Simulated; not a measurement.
```xyz
16
Lattice="0.0000 5.9318 5.9318 5.9318 0.0000 5.9318 5.9312 5.9312 0.0006" Properties=species:S:1:pos:R:3 pbc="T T T"
In     0.0008     0.0008     0.0053
Ga     2.9634     2.9634     0.0025
In     2.9606     0.0008     2.9651
In     5.9060     2.9941     2.9917
In     0.0008     2.9606     2.9651
In     2.9941     5.9060     2.9917
In     2.9958     2.9958     5.9020
In     5.9060     5.9060     5.9037
P      1.5434     1.5434     1.4225
P      4.3854     4.3854     1.4193
P      4.4492     1.4787     4.4485
P      7.4784     4.3854     4.5124
P      1.4787     4.4492     4.4485
P      4.3854     7.4784     4.5124
P      4.4492     4.4492     7.4190
As     7.4179     7.4179     7.4117
```

The mixing enthalpy is taken against the end members in the zinc blende type, relaxed in the same cell and mesh.

The numbers are results of PBE (plane waves to 420 eV, PAW), not measurements. Spin–orbit coupling is left out; PBE gaps are too small against experiment. Its k-point mesh 4×4×4, Fermi–Dirac width 0.01 eV.

Task: Give the composition and order of this alloy cell, and its volume, bond lengths, mixing enthalpy and gap.

Result: A 16-atom cell of (Ga,In)(As,P) started in the zinc blende structure, site fractions Ga 0.125, In 0.875, As 0.125, P 0.875, short-range order -0.14 in the first shell of the mixed sites (0 is random, a negative value favours unlike neighbours), space group R3m at the end, an ordered arrangement that its symmetry holds.
- volume per atom: 26.09 Å³
- In–P bonds: 2.580 Å on average, from 2.555 to 2.604 (24)
- Ga–P bonds: 2.460 Å on average, from 2.459 to 2.460 (4)
- As–In bonds: 2.616 Å on average, from 2.614 to 2.616 (4)
- mixing enthalpy per site of the first mixed sublattice: 37 meV
- departure of the mean lattice parameter from Vegard's line: under 0.15 %, inside the noise of the relaxations
- PBE gap over the mesh and listed points off it: 0.27 eV
